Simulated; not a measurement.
Start of a relaxation of bcc V (1 1 1) on zinc-blende GaSb (1 1 1) (film strained to the substrate, faces as cut), prepared with a machine-learned potential:

```xyz
20
Lattice="4.3930 0.0000 -0.0602 2.1965 3.8044 -0.0205 -1.3025 -1.5154 23.3371" Properties=species:S:1:pos:R:3 pbc="T T T"
Ga     3.6998     0.1379     0.4484
Ga     1.4012     1.6419     4.0607
Ga     3.5822     2.9599     7.5706
Ga     4.2081    -0.0100    11.0048
Sb     1.5101     1.4136     1.3165
Sb     3.6073     2.9063     4.8764
Sb     3.5973     0.4161     8.4927
Sb     2.1617     1.1815    12.5929
V      4.4155     2.4282    14.3279
V     -0.0129    -0.0926    13.7269
V      0.0661    -0.1214    16.0611
V      2.2411     1.1523    15.2475
V      2.3058     1.1351    17.5857
V      4.4802     2.4081    16.7032
V      4.5381     2.3954    19.0757
V      0.1291    -0.1381    18.4297
V      0.1886    -0.1475    20.9100
V      2.3657     1.1248    20.0396
V      2.4050     1.1336    22.5551
V      4.5915     2.3897    21.3274
```

All values below come from PBE (plane waves to 420 eV, PAW). Scalar-relativistic, without spin–orbit coupling; the runs are not spin-polarised. Its k-point mesh 8×8×1, Fermi–Dirac width 0.05 eV.

Held fixed: cell quantities a, b, gamma; free forces relaxed under 0.04 eV/Å.

What does it relax into, and how much energy is released?

The energy falls by 1.399 eV, and the end has space group P1.

```xyz
20
Lattice="4.3824 0.0044 -0.3108 2.1960 3.8046 -0.0326 -2.6249 -0.8230 23.8637" Properties=species:S:1:pos:R:3 pbc="T T T"
Ga     2.4357     0.8905    -0.0500
Ga     0.5778     1.9899     4.2689
Ga     3.0221     3.1517     7.7062
Ga     3.3110     0.4766    11.1756
Sb     0.3577     2.1065     1.5910
Sb     2.8328     3.2307     5.0223
Sb     3.0825     0.5867     8.5153
Sb     1.2223     1.6957    12.7100
V      3.5454     2.9056    14.4075
V     -0.8834     0.3865    14.0260
V     -0.7185     0.3077    16.3612
V      1.4155     1.6033    15.4055
V      1.5862     1.5268    17.8360
V      3.7212     2.8221    16.9054
V      3.8964     2.7440    19.3541
V     -0.5476     0.2308    18.7658
V     -0.3714     0.1494    21.2463
V      1.7582     1.4484    20.2488
V      1.9218     1.3710    22.5489
V      4.0691     2.6619    21.7887
```
